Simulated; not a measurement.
L1₂ (Cu3Au-type) Cu3Au, treated with r²SCAN+rVV10 (PAW).

Output (set-up and result lines):

```
Crystal: 4 atoms, lattice volume = 51.341 Å³
Basis set: ecut = 560 eV, 1551 PW (Γ), exchange–correlation on 90×90×90 points (27 copies of the dense FFT grid, shifted against one another)
Bands: 46, of which v1, the nominal top of the filled ones, is band 38 counted from 1 (37 counted from 0)
Symmetry: 48 space group operations
Space group: Pm-3m (ITA 221), of the structure as read, at distance tolerance 3.7e-5 Å
k-points: 120 of 2744
Functional: x = r2scan, c = r2scan + rvv10(b = 11.95, C = 0.0093); τ floored in thin density (d = 2e-4 eV/Å³)
SCF iter   1: F=—  HF=-33051.295009 eV  |F-HF|=—  |Δ(HF+E_count)|=         —  Δρ=3.22e-2  dr2=2.95e-1  dr2_τ=9.89e-3
SCF iter   2: F=—  HF=-33051.277873 eV  |F-HF|=—  |Δ(HF+E_count)|=   1.71e-2  Δρ=1.07e-2  dr2=3.49e-2  dr2_τ=3.88e-3
  ...
SCF iter  10: F=—  HF=-33051.256170 eV  |F-HF|=—  |Δ(HF+E_count)|=   9.36e-9  Δρ=2.61e-6  dr2=3.53e-9  dr2_τ=1.25e-10
SCF iter  11: F=-33051.256170 eV  HF=-33051.256170 eV  |F-HF|=4.37e-11  |Δ(HF+E_count)|=   4.37e-9  Δρ=6.50e-7  dr2=2.19e-10  dr2_τ=4.70e-12
SCF 1 converged in 11 iterations: F = -33051.256170 eV  dr2 = 2.19e-10
SCF converged after 11 iterations
Free energy (F): -33051.256170 eV
Internal energy: -33051.247941 eV  (E = F + TS)
E sigma→0 (E₀):  -33051.252055 eV
Fermi energy:    18.496653 eV
--- Forces (eV/Å), atoms counted from 1 ---
  atom   1  Cu     0.00000000     0.00000000    -0.00000000
  atom   2  Cu    -0.00000000    -0.00000000    -0.00000000
  atom   3  Cu     0.00000000    -0.00000000     0.00000000
  atom   4  Au     0.00000000     0.00000000     0.00000000
--- Stress (GPa, compression-positive) ---
       -0.000245       0.000000       0.000000
       -0.000000      -0.000245       0.000000
        0.000000       0.000000      -0.000245
  P = ⅓ Tr σ = -0.0002 GPa (-0.002 kbar)
```

Task: Write an input file that could have produced this run (the log leaves some choices open).

Result: One answer among several that fit: 
Input:
```yaml
crystal:
  lattice:
    - [3.7166754244, 0.0, 0.0]
    - [0.0, 3.7166754244, 0.0]
    - [0.0, 0.0, 3.7166754244]
  atoms:
    - { symbol: Cu, position: [0.0, 0.5, 0.5] }
    - { symbol: Cu, position: [0.5, 0.0, 0.5] }
    - { symbol: Cu, position: [0.5, 0.5, 0.0] }
    - { symbol: Au, position: [0.0, 0.0, 0.0] }
basis:
  ecutwfc: 560
  ecutrho_ratio: 4
  xc_grid: 3
kpoints:
  mp_grid: { grid: [14, 14, 14] }
hamiltonian:
  xc: r2scan
  dispersion: rvv10
  pseudopotentials: { kind: paw }
scf:
  occupations: { method: fermi_dirac, width: 0.05 }
  convergence: { dr2_threshold: 0.0000000004 }
output:
  forces: true
  stress: true
  eigenvalues: true
```

The PAW data were made under PBE.

Cost on a shared machine: around 40 core-seconds (rough).

The program is a quantum-chemistry and plane-wave code.
